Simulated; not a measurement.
Alloy series in BN

Take BN in the zinc blende structure (space group F-43m, No. 216) as the base.

```cif
data_BN
_chemical_formula_sum 'N1 B1'
_space_group_name_H-M_alt 'P 1'
_space_group_IT_number 1
_cell_length_a 2.54961
_cell_length_b 2.54961
_cell_length_c 2.54961
_cell_angle_alpha 60.000
_cell_angle_beta 60.000
_cell_angle_gamma 60.000
loop_
_space_group_symop_operation_xyz
  'x, y, z'
loop_
_atom_site_label
_atom_site_type_symbol
_atom_site_fract_x
_atom_site_fract_y
_atom_site_fract_z
_atom_site_occupancy
N1 N 0.75000 0.75000 0.75000 1
B1 B 0.00000 0.00000 0.00000 1
```

The other end (x = 1) is BAs in the zinc blende structure (space group F-43m, No. 216): 13.55 Å³/atom, gap 1.08 eV.

As replaces a fraction x of N; each row is one arrangement (x, atoms in the cell, starting space group or random), fully relaxed.

All numbers come from PBEsol, PAW, 420 eV (no spin-orbit coupling).

```csv
case,band gap,shortest interatomic distance,density
base,4.30 eV,1.561 Å,3.52 g/cm³
"x(As) = 0.333, 6 atoms, P3m1",zero,1.537 Å,4.59 g/cm³
"x(As) = 0.333, 6 atoms, I-4m2",0.63 eV,1.646 Å,4.63 g/cm³
"x(As) = 0.5, 8 atoms, P-4m2",0.61 eV,1.698 Å,4.91 g/cm³
"x(As) = 0.5, 8 atoms, Pmn2_1",zero,1.565 Å,4.92 g/cm³
"x(As) = 0.5, 8 atoms, R3m",zero,1.526 Å,4.77 g/cm³
"x(As) = 0.75, 8 atoms, Cm",zero,1.580 Å,5.11 g/cm³
"x(As) = 0.75, 8 atoms, R3m",zero,1.556 Å,5.00 g/cm³
```

Except for the P3m1 cell, which had a denser mesh, the cases with no gap were solved on a k-mesh chosen for an insulator, which is coarse for them. Each cell is one ordered arrangement of few atoms, which overstates ordering effects compared with a random alloy. Stability against distortions was not tested. The final runs are not spin-polarised. PBEsol underestimates gaps, so a small gap here is likely too small, and a zero gap can be the functional's error where the bands barely overlap.
